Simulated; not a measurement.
Take CoGe$_{2}$ (space group Cmce, No. 64; a = 10.757 Å, b = 5.592 Å, c = 5.590 Å; non-magnetic; a cell from a computed database, its experimental status unchecked) as the base.

All numbers come from PBEsol/PAW, without spin-orbit coupling.

One change was made to it. Results:

```json
[
 {"quantity": "shortest interatomic distance", "base": "2.436 Å", "after": "2.432 Å"},
 {"quantity": "band gap", "base": "zero", "after": "zero"}
]
```

Task: Which change produced these results?
A. pressure 0.7 GPa
B. pressure 5 GPa
C. pressure 7.5 GPa

Result: A, pressure 0.7 GPa. For comparison, the shortest interatomic distance in the other runs: pressure 7.5 GPa gives 2.396 Å; pressure 5 GPa gives 2.408 Å.

Load acts through the strain it causes; cell and atoms are relaxed under it. No phonon test of stability was made. No other phases were tried under pressure. Seeded moments were not kept for the base. All final runs are without spin polarisation.
